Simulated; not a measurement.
For 2HA TaS2 (model structure) (like a known undistorted form, which takes a superstructure on cooling), LDA (PAW) gives:

* **equilibrium lattice constant a**: 3.270 Å
* **lattice parameter c**: 11.549 Å

Task: What does PBEsol (plane waves, PAW) give for the same quantities?

Result: 
- lattice constant a: 3.294 Å (rises by 0.7 %)
- lattice parameter c: 12.082 Å (grows by 4.6 %)

Changes are worked out from the printed values.

Unless a cell is named, each level is at its own relaxed cell (LDA 17.83, PBEsol 18.92 Å³/atom).

Levels without +SOC leave out spin–orbit coupling, which shifts energies and cells of such heavy elements.

The program's density-functional and Hartree–Fock values are scalar-relativistic unless marked +SOC, with PAW data made under PBE.

A model structure was made by putting elements into a prototype or built by hand; here it ended with the formula and space group of a phase in our tables.
